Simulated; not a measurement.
Step 3 of the relaxation of B vacancy + Si on the B site in zinc-blende BN, charge −2: positions (Å) and forces (eV/Å). Method: PBE, PAW (plane waves to 420 eV). 2×2×2 shifted k-points, no spin polarisation. The relaxation began from host sites, with small random moves.

```
63
Lattice="7.2497 0.0000 0.0000 0.0000 0.0000 -7.2497 0.0000 7.2497 0.0000" Properties=species:S:1:pos:R:3:forces:R:3 pbc="T T T"
Si    -0.0300     1.7319    -1.7331    0.5761    0.4402   -0.4233
B      1.8266     1.7939     0.0778    0.0940    0.0845    0.0847
B      1.8263    -0.0790    -1.7940    0.0989   -0.0564   -0.0839
N      0.9880     2.8065    -0.8145   -1.0213   -1.1239   -0.9156
N      0.9873     0.8130    -2.8072   -0.9860    0.9427    1.1188
N      2.7166     0.9051    -0.9052   -0.0342   -0.0337    0.0194
N      2.7059     2.7165    -2.7165    0.1203    0.0143   -0.0208
B     -0.0081     3.6615     0.0293    0.0599    0.1876    0.1989
B      0.0336     5.4678    -1.7846   -0.0757   -0.0179   -0.0785
B      1.7745     5.4768    -0.0341    0.1072   -0.1169    0.0856
B      1.8244     3.6474    -1.8094    0.3677    0.3400    0.0485
N      0.9889     6.2651    -0.9979   -0.1913    0.2741    0.0821
N      0.8982     4.5104    -2.7342    0.0268    0.1217   -0.0349
N      2.7347     4.5222    -0.9093    0.0562    0.1150   -0.0170
N      2.7403     6.3319    -2.7416    0.0846   -0.1430    0.0023
B     -0.0068    -0.0291    -3.6631    0.0225   -0.2138   -0.1772
B      0.0315     1.7832    -5.4682   -0.0277    0.1055    0.0115
B      1.8241     1.8088    -3.6473    0.3761   -0.0500   -0.3620
B      1.7740     0.0339    -5.4781    0.1206   -0.0820    0.1203
N      0.8981     2.7335    -4.5106    0.0155    0.0305   -0.1160
N      0.9896     0.9990    -6.2644   -0.2200   -0.1032   -0.3191
N      2.7350     0.9090    -4.5242    0.0174    0.0154   -0.0686
N      2.7407     2.7400    -6.3309    0.0827    0.0427    0.0850
B     -0.0040     3.6416    -3.6430   -0.1441    0.2968   -0.2638
B     -0.0490     5.4768    -5.4774    0.1174   -0.0548    0.0522
B      1.8015     5.4398    -3.6378    0.0286   -0.0116    0.0049
B      1.8006     3.6371    -5.4402    0.0537   -0.0199    0.0191
N      0.8921     6.3397    -4.5493   -0.0173   -0.0922   -0.0841
N      0.8919     4.5474    -6.3394   -0.0207    0.1097    0.0670
N      2.7105     4.5354    -4.5360   -0.0174   -0.0296    0.0421
N      2.7077     6.3505    -6.3512   -0.0265   -0.0197    0.0204
B      3.6104    -0.0025     0.0022    0.1338   -0.0191    0.0167
B      3.6137     1.8072    -1.8074    0.0417    0.0623   -0.0872
B      5.4141     1.7905    -0.0018   -0.5915    0.0548    0.5682
B      5.4149     0.0012    -1.7913   -0.6192   -0.5652   -0.0827
N      4.5075     2.7370    -0.9083   -0.0204    0.0011    0.0609
N      4.5053     0.9079    -2.7400    0.0432   -0.0457    0.0712
N      6.1411     0.8752    -0.8764    0.8874    0.3847   -0.3640
N      6.2570     2.7992    -2.7987    1.2680   -1.1579    1.1316
B      3.6213     3.6339     0.0030   -0.0257   -0.0095    0.0378
B      3.6196     5.4363    -1.8071   -0.0070   -0.0058   -0.1002
B      5.4572     5.4710     0.0371   -0.0744    0.0114   -0.0410
B      5.4109     3.6558    -1.8043   -0.1815    0.1408   -0.0896
N      4.5064     6.3323    -0.9107   -0.0024   -0.0328    0.0754
N      4.5198     4.5388    -2.7187   -0.0866    0.0776    0.0377
N      6.3448     4.5353    -0.9045   -0.0337    0.0476    0.0132
N      6.3415     6.3494    -2.7209    0.0033    0.0074    0.0714
B      3.6194    -0.0026    -3.6356    0.0139   -0.0393    0.0079
B      3.6193     1.8069    -5.4366   -0.0001    0.0858   -0.0040
B      5.4102     1.8060    -3.6562   -0.1832    0.0448   -0.1490
B      5.4573    -0.0382    -5.4708   -0.0853    0.0617   -0.0253
N      4.5186     2.7188    -4.5396   -0.0478   -0.0290   -0.0638
N      4.5061     0.9099    -6.3328    0.0072   -0.0739    0.0368
N      6.3450     0.9047    -4.5364   -0.0582   -0.0231   -0.0180
N      6.3405     2.7204    -6.3494    0.0108   -0.0874   -0.0173
B      3.6181     3.6301    -3.6306   -0.0398   -0.0217    0.0285
B      3.6155     5.4461    -5.4457    0.0092   -0.0059   -0.0228
B      5.4346     5.4433    -3.6287   -0.0725   -0.0039   -0.0284
B      5.4346     3.6293    -5.4434   -0.0836    0.0088   -0.0040
N      4.5097     6.3439    -4.5191    0.0082   -0.0105    0.0025
N      4.5103     4.5186    -6.3442   -0.0092    0.0136    0.0058
N      6.3367     4.5230    -4.5238    0.0407    0.0989   -0.0792
N      6.2528     6.2709    -6.2711    0.1098    0.0771   -0.0863
```

The cell's energy here lies 0.16 eV above the relaxed end, reached after 6 steps.
